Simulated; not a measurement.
Data:

```
AlN
1.0
    0.00000     2.18884     2.18884
    2.18884     0.00000     2.18884
    2.18884     2.18884     0.00000
Al N
1 1
Direct
  0.00000   0.00000   0.00000
  0.75000   0.75000   0.75000
```

Computed with PBEsol, rigid bands (plane waves, PAW, scalar-relativistic). Cell: cell and atoms relaxed with PBEsol.

### Question
What conductivity effective mass do dilute holes have at 300 K?

### Answer
1.39 mₑ.

### Question
What conductivity effective mass do dilute electrons have at 300 K?

### Answer
0.37 mₑ.

### Question
And the band gap?

### Answer
3.19 eV at this level; semilocal functionals usually fall short of the measured gap.

Rigid bands, one relaxation time for all states, no polarons. Spin-orbit coupling is left out; where it splits the top of the valence band it changes the hole mass and lowers the gap by about a third of the splitting.

AlN (F-43m) is not the form stable at room temperature and pressure; it is a metastable, high-pressure, high- or low-temperature or hypothetical form.
